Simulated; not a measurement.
Consider this model of amorphous In₇Ga₉Zn₁₂O₃₅. The frame is taken from the quench, at a set temperature of 300 K (mean kinetic temperature of the stretch 328 K), run with the CHGNet potential and a short-range wall. O atoms were pushed apart under 1.9 Å during the dynamics, to hinder bonds among them. The volume is set by the preparation, not predicted. It is a model cell: composition and starting density were chosen by hand, and all elements were melted together. Formal charges leave 2 electrons over. The stretch lasted under a few ps.

```xyz
63
Lattice="9.2346 0.0000 0.0000 0.0000 9.2346 0.0000 0.0000 0.0000 9.2346" Properties=species:S:1:pos:R:3 pbc="T T T"
In     2.0742     0.3981     8.1766
In     0.2842     1.5605     5.8227
In     9.0001     7.7794     4.8678
In     2.7201     8.8145     4.3603
In     0.7050     1.2791     2.0257
In     7.8643     0.0185     8.3479
In     1.1205     6.5457     7.5386
Ga     3.6790     6.1286     0.0259
Ga     6.4441     1.0331     2.2700
Ga     3.6842     2.5419     1.4337
Ga     6.2467     0.8595     5.7305
Ga     2.6364     5.5424     3.1283
Ga     5.3645     3.0191     7.7201
Ga     0.7159     4.7347     0.9298
Ga     6.9272     5.9131     7.2280
Ga     5.5273     4.3648     1.9242
Zn     0.5869     7.4314     1.3504
Zn     5.7425     7.5851     4.0880
Zn     8.1767     5.5785     2.9009
Zn     3.6708     8.7861     1.5619
Zn     2.3596     3.5013     7.6387
Zn     6.6048     7.2923     1.1485
Zn     3.8660     5.7004     5.7188
Zn     6.7211     3.4760     4.7133
Zn     0.5176     4.7862     5.0912
Zn     8.3291     3.3787     7.7466
Zn     3.5394     2.7472     4.7417
Zn     4.9807     8.2604     7.3823
O      5.6510     2.4443     1.3772
O      7.5997     7.5216     3.3303
O      0.6243     8.2898     8.7933
O      5.8875     1.1194     7.6238
O      3.7660     6.8968     3.8486
O      9.1705     1.6607     7.9278
O      4.7769     8.8328     5.3885
O      0.6686     4.4292     8.3505
O      3.0441     5.5190     7.5694
O      8.0317     0.5748     1.1151
O      8.5160     3.3695     5.5664
O      8.7599     6.1751     6.3029
O      6.6820     4.2784     8.0430
O      6.7097     4.5225     3.2260
O      3.3588     1.4807     3.2357
O      1.6736     8.1817     6.1609
O      5.6606     6.2555     5.9422
O      0.7722     6.1983     3.6233
O      2.5621     4.4471     4.9438
O      0.7494     0.5300     4.1200
O      2.3462     5.8604     1.1991
O      6.8172     1.5319     4.0237
O      5.2389     2.9570     5.8100
O      7.8700     0.0343     6.1631
O      2.3373     1.8755     6.4235
O      1.8734     8.4522     2.3915
O      8.5176     5.9920     0.9906
O      2.3972     1.3194     0.7526
O      6.6571     7.4862     8.4631
O      3.6137     8.0337     8.7269
O      5.4855     8.7645     2.0441
O      0.7730     3.3673     2.2772
O      5.3651     5.7776     0.8243
O      3.7948     4.0849     2.5843
O      3.8999     3.2329     8.9091
```

All values below come from PBE, scalar-relativistic without spin-orbit coupling (plane waves to 420 eV, PAW). Sampling: the zone centre alone; Fermi-Dirac width 0.02 eV; no spin polarisation.

### Question
What static pressure (without the ions' kinetic part) does the frame have on this sampling and cutoff?

### Answer
2.91 GPa

### Question
Give the DFT forces beside those of the CHGNet potential, and the mean absolute difference of the components.

### Answer

| atom | Fx | Fy | Fz | Fx CHGNet | Fy CHGNet | Fz CHGNet |
|---|---|---|---|---|---|---|
| In1 | 0.34 | 0.40 | -1.76 | 0.24 | 0.17 | -1.60 |
| In2 | 0.05 | -0.19 | -0.56 | 0.10 | -0.20 | -0.21 |
| In3 | 0.11 | 1.61 | -0.45 | 0.37 | 1.28 | -0.32 |
| In4 | 0.88 | 0.65 | -0.13 | 0.63 | 0.43 | -0.31 |
| In5 | -0.25 | -0.39 | 1.01 | -0.15 | -0.27 | 0.79 |
| In6 | 0.08 | 0.67 | -0.14 | 0.05 | 0.50 | -0.08 |
| In7 | 0.87 | 0.76 | 0.53 | 0.87 | 0.69 | 0.53 |
| Ga8 | 1.50 | 0.23 | -1.16 | 1.42 | 0.30 | -1.16 |
| Ga9 | 1.60 | 0.73 | 0.10 | 1.32 | 0.66 | 0.02 |
| Ga10 | -0.37 | -1.15 | 1.27 | -0.29 | -0.98 | 1.10 |
| Ga11 | -1.36 | 0.36 | -1.23 | -1.07 | 0.41 | -0.98 |
| Ga12 | 0.07 | -0.12 | 0.71 | 0.06 | -0.09 | 0.63 |
| Ga13 | -0.85 | -1.42 | 0.32 | -0.80 | -1.07 | 0.29 |
| Ga14 | -0.02 | -1.81 | 1.10 | -0.03 | -1.52 | 1.16 |
| Ga15 | 0.12 | 1.35 | -0.19 | 0.03 | 1.24 | -0.16 |
| Ga16 | -0.20 | -1.33 | -0.29 | -0.30 | -1.24 | -0.27 |
| Zn17 | 0.44 | 0.80 | 0.68 | 0.33 | 0.59 | 0.67 |
| Zn18 | -0.25 | -0.35 | 0.07 | -0.23 | -0.33 | 0.09 |
| Zn19 | 0.56 | 0.75 | 0.24 | 0.69 | 0.81 | 0.09 |
| Zn20 | -1.23 | 0.29 | -0.09 | -1.08 | 0.13 | -0.10 |
| Zn21 | 0.14 | -0.02 | -0.05 | 0.08 | -0.05 | 0.01 |
| Zn22 | 0.11 | 0.23 | 0.83 | 0.12 | 0.18 | 0.79 |
| Zn23 | 0.06 | 0.14 | -0.17 | -0.10 | 0.12 | -0.19 |
| Zn24 | 0.41 | -0.82 | 0.34 | 0.33 | -0.82 | 0.50 |
| Zn25 | 0.58 | -0.63 | -0.44 | 0.65 | -0.49 | -0.34 |
| Zn26 | 0.51 | -0.16 | 0.04 | 0.45 | -0.27 | -0.07 |
| Zn27 | -0.25 | -0.74 | -0.50 | -0.26 | -0.63 | -0.52 |
| Zn28 | 0.19 | 0.14 | -0.47 | 0.20 | 0.10 | -0.40 |
| O29 | -0.34 | 1.04 | -0.01 | -0.31 | 0.82 | 0.18 |
| O30 | -1.14 | -0.42 | 0.17 | -0.97 | -0.31 | 0.18 |
| O31 | -0.58 | -1.42 | -0.27 | -0.43 | -0.99 | -0.37 |
| O32 | 0.21 | 0.15 | 0.25 | 0.19 | -0.06 | 0.12 |
| O33 | -0.08 | -0.52 | 0.28 | -0.18 | -0.50 | 0.09 |
| O34 | 0.37 | 0.06 | 0.20 | 0.48 | -0.01 | 0.13 |
| O35 | 0.79 | 0.60 | 0.72 | 0.88 | 0.81 | 0.74 |
| O36 | 0.59 | 0.06 | -0.51 | 0.54 | 0.15 | -0.42 |
| O37 | -0.06 | 0.21 | 0.08 | 0.00 | 0.22 | 0.14 |
| O38 | -0.26 | 0.44 | 1.82 | -0.22 | 0.42 | 1.56 |
| O39 | 0.08 | 0.64 | 0.48 | 0.12 | 0.55 | 0.51 |
| O40 | -1.69 | -0.36 | 0.30 | -1.58 | -0.32 | 0.18 |
| O41 | 0.48 | -0.13 | 0.20 | 0.27 | -0.07 | -0.04 |
| O42 | 0.39 | 0.73 | 0.04 | 0.06 | 0.58 | -0.18 |
| O43 | 0.32 | -0.04 | 0.33 | 0.32 | 0.05 | 0.12 |
| O44 | -0.27 | -0.37 | 0.19 | -0.35 | -0.33 | 0.22 |
| O45 | 0.63 | 0.29 | 0.18 | 0.70 | 0.17 | 0.24 |
| O46 | 0.22 | -1.13 | 0.25 | 0.14 | -0.98 | 0.25 |
| O47 | -0.78 | 0.77 | -0.15 | -0.58 | 0.68 | -0.11 |
| O48 | -0.94 | 0.04 | 0.04 | -0.93 | -0.05 | 0.02 |
| O49 | -2.03 | -0.39 | 0.66 | -1.78 | -0.33 | 0.61 |
| O50 | -0.08 | -0.19 | 0.22 | -0.18 | -0.38 | 0.20 |
| O51 | -0.50 | -0.07 | 0.58 | -0.48 | -0.14 | 0.64 |
| O52 | 0.60 | -0.94 | -0.39 | 0.50 | -0.84 | -0.41 |
| O53 | 0.24 | 0.31 | 0.92 | 0.20 | 0.31 | 0.69 |
| O54 | 0.24 | -0.28 | -1.49 | 0.22 | 0.01 | -1.13 |
| O55 | 0.42 | 0.14 | 0.10 | 0.49 | 0.05 | 0.11 |
| O56 | 0.45 | 0.05 | -0.29 | 0.40 | 0.13 | -0.22 |
| O57 | 0.21 | -0.32 | -1.73 | 0.12 | -0.27 | -1.68 |
| O58 | 0.01 | -0.09 | 0.68 | -0.10 | -0.11 | 0.70 |
| O59 | -0.32 | -1.60 | -0.13 | -0.20 | -1.29 | -0.06 |
| O60 | -0.27 | 1.37 | -1.10 | -0.24 | 1.16 | -1.08 |
| O61 | -0.83 | 0.64 | -0.55 | -0.96 | 0.50 | -0.44 |
| O62 | 0.07 | 0.03 | -0.15 | 0.15 | 0.23 | -0.19 |
| O63 | -0.01 | 0.71 | -1.50 | 0.12 | 0.51 | -1.26 |
(forces in eV/Å)
Mean absolute difference 0.104 eV/Å against an r.m.s. DFT component of 0.69 eV/Å.
